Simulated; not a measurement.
Cost and result by functional for the adsorption energy of F on the 1x1 (110) surface of 3C silicon carbide (cut with top plane C + Si), one in a 2x2 cell, started at the site 'bridge C-Si (span 3.9 Å)', in the program (plane waves, PAW). Single points on the PBE structure, on one kind of machine; costs are rough ratios of the slab run's core time (references not counted) to the cheapest single point. r2SCAN's cost holds its higher cutoff (500 against 420 eV). Differences are taken against r2SCAN for comparison alone: no measured value is at hand, so the table doesn't rank accuracy.

Set-up: 49 atoms, 7.7 Å thick at the start under the adsorbate (thin: gaps and levels are the slab's own); mesh 3x3x1; 0.01 eV smearing; dipole correction on; 24 atoms held, the rest relaxed; no symmetry held; spin-polarised, ending with about 1.0 μB a cell; orders that need a larger cell were not tried, no spin-orbit, no U, no dispersion correction. At the end it is bonded to Si. In PBE it is, or lies within 0.03 eV of, the lowest of the starts that converged. These notes are the PBE run's. RPBE: The program's check for a lower electronic state was not made. r2SCAN: The program's check for a lower electronic state was not made. Adsorption energies are against ½ F2(g). A negative adsorption energy means that the adsorbate is more stable on the surface than in its reference.

```csv
functional,relative cost,adsorption energy (eV),less r2SCAN (eV)
RPBE,1,-4.03,0.56
r2SCAN,2,-4.59,0.00
PBE (the relaxed run's value),–,-4.15,0.43
```

The values span 0.56 eV, while the single points' costs differ by a factor of roughly 2. Differences are of unrounded values.

The program is a code for electronic structure.
